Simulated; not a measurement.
# Stacking variants in As

The parent structure is As in the A7 type structure (space group R-3m, No. 166; layered).

```
As
1.0
    1.88053     1.08572     3.57784
   -1.88053     1.08572     3.57784
    0.00000    -2.17144     3.57784
As
2
Direct
  0.22600   0.22600   0.22600
  0.77400   0.77400   0.77400
```

Each stacking is fully relaxed; a/√3 is a third of the long diagonal of a hexagonal layer's cell, and shifts in brackets are in units of the in-plane vectors.

Level of theory: r2SCAN+rVV10, no spin-orbit coupling.

Notes on the quantities. energy relative to the base: σ→0; to 0.01 eV only: unlike meshes or grids.

| change | energy relative to the base | band gap | shortest interatomic distance |
|---|---|---|---|
| base | 0.00 eV/atom | zero | 251.7 pm |
| two layers a cell, second turned by 180° and shifted by a/√3 the other way, start P6_3/mmc | +0.05 eV/atom | 0.99 eV | 247.3 pm |
| one layer a cell, next layer shifted by a/√3 one way, start R-3m | +0.04 eV/atom | 0.93 eV | 247.3 pm |
| one layer a cell, next layer not shifted, start P-3m1 | 0.00 eV/atom | zero | 248.1 pm |
| two layers a cell, second turned by 180° and not shifted, start P6_3mc | 0.00 eV/atom | zero | 248.6 pm |
| two layers a cell, second shifted by a/√3 one way, start P-3m1 | +0.03 eV/atom | 0.33 eV | 247.8 pm |

Whether these cells are dynamically stable was not tested.
